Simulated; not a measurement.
# CsPbCl3 with two functionals, biaxial strain −0.53 %, plane normal [111], relaxed out of plane

Base system: CsPbCl3 in the cubic perovskite structure (space group Pm-3m, No. 221; a = 5.7357 Å). Axes: x, y, z lie along the cube axes.

(Cell as relaxed with PBE.)

Levels (PAW, earlier PAW set): PBE (420 eV, no spin-orbit coupling); PBEsol (420 eV, no spin-orbit coupling).

Each level relaxes its own structure.

```csv
base,PBE,PBEsol
volume per atom,37.74 Å³,35.48 Å³
lattice parameter a,5.736 Å,5.619 Å
band gap,2.22 eV,1.84 eV
```

Perturbation: biaxial strain −0.53 %, plane normal [111], relaxed out of plane (Cartesian); in-plane vectors clamped, the third vector and the atoms free.

```json
[
 {"quantity": "valley order (the lowest conduction-band minima on the path, energy above the VBM, named in the base's zone)", "PBE": "R along [111] 2.19 eV; M along [110] 2.70 eV; Γ 3.66 eV", "PBEsol": "[?]"},
 {"quantity": "out-of-plane strain", "PBE": "+0.68 %", "PBEsol": "[?]"}
]
```

### Question
What does PBEsol give?

### Answer

- valley order (the lowest conduction-band minima on the path, energy above the VBM, named in the base's zone), PBEsol: R along [111] 1.81 eV; M along [110] 2.41 eV; Γ 3.24 eV
- out-of-plane strain, PBEsol: +0.74 %

Both order the valleys alike; PBE's out-of-plane strain lies 0.06 % below PBEsol's. Neither level is exact; PBEsol is the comparison here, not a measurement.

Spin-orbit coupling, missing from the scalar runs, can matter with Pb. Whether these cells are dynamically stable was not tested. Many cubic perovskites are stable only at high temperature; tilts and polar distortions were not tested. This is not the structure that CsPbCl3 has at room temperature and ambient pressure.
